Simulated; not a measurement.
Results of r²SCAN (plane waves, PAW) for MgF2 (Pa-3, No. 205, 12 atoms in the cell; start mp-1746; a measured phase of this formula has another space group).

Run with plane-wave cutoff 560 eV, 8×8×8 k mesh, Fermi–Dirac smearing 0.01 eV, scalar-relativistic PAW data made under PBE.

Cell (relaxed at this level):

Space group Pa-3 (No. 205); a = b = c = 4.9354 Å, α = β = γ = 90.00°

| atom | site | symmetry | x | y | z |
|---|---|---|---|---|---|
| Mg | 4a | .-3. | 0.0000 | 0.0000 | 0.0000 |
| F | 8c | .3. | 0.3410 | 0.3410 | 0.3410 |

Task: Predict the band gap.

Result: 
- band gap: 8.03 eV (on the SCF k mesh)

Note: the relaxation could not lower the start's symmetry, so the cell can be a saddle point above a distorted one.

The computed numbers hold no vibrational or temperature effects.

Cost on a shared machine: very roughly 2.9 core-minutes.

A start named mp-… is a Materials Project structure, which need not be a measured phase.

The program is a code for electronic structure.
